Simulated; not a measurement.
Given:

Host crystal: corundum, with a band gap (PBE, scalar-relativistic without spin-orbit coupling).

End structure of Li on the 1x1 (0001) surface of corundum (cut with top plane Al), one in a 1x1 cell, started at the site 'top O':

```xyz
21
Lattice="4.8088 0.0000 0.0000 -2.4044 4.1645 0.0000 0.0000 0.0000 27.5000" Properties=species:S:1:pos:R:3 pbc="T T T"
Al     2.4044     1.3882    10.3794
O      1.5165     2.8397    10.4714
O     -0.8131     4.0580    10.4714
O     -0.7034     1.4313    10.4714
Al     0.0000     0.0000    11.3378
Al     0.0000     2.7763    11.6260
O      0.7586     1.2920    12.6382
O     -1.6648     2.8615    12.6382
O      3.3105     0.0110    12.6382
Al     2.4042     1.3884    13.5344
Al    -0.0004     0.0004    13.9753
O      3.8865     1.3864    14.8503
O      1.6641     2.6743    14.8503
O      1.6602     0.1057    14.8505
Al    -0.0007     2.7770    15.7505
Al     2.4034     1.3891    16.1727
O      0.7162     4.0961    17.0400
O      0.7818     1.4970    17.0392
O     -1.5022     2.7394    17.0393
Al    -0.0013     0.0012    17.5732
Li    -0.0019     2.7780    18.3161
```

Model: 21-atom slab, 6.7 Å thick at the start under the adsorbate (thin: gaps and levels are the slab's own), 6x6x1 mesh, Fermi-Dirac 0.01 eV, dipole correction, 9 atoms held, the rest relaxed; no symmetry held; spin-polarised, ending with about 0.1 μB a cell, a value that depends on the mesh; orders that need a larger cell were not tried, no spin-orbit, no U, no dispersion correction. The slab shows no gap over 0.04 eV on its mesh. At the end it is bonded to 4 Al + 3 O. In PBE it is, or lies within 0.03 eV of, the lowest of the starts that converged.

A negative adsorption energy means that the adsorbate is more stable on the surface than in its reference.

Question: What is the computed adsorption energy against an atom of bcc Li (PBE)?

Answer: -0.47 eV

Question: Predict the change of the step from the bottom to the top vacuum level, against the clean slab from PBE.

Answer: 0.44 eV

Question: Predict the work function of the top face from PBE.

Answer: 3.77 eV
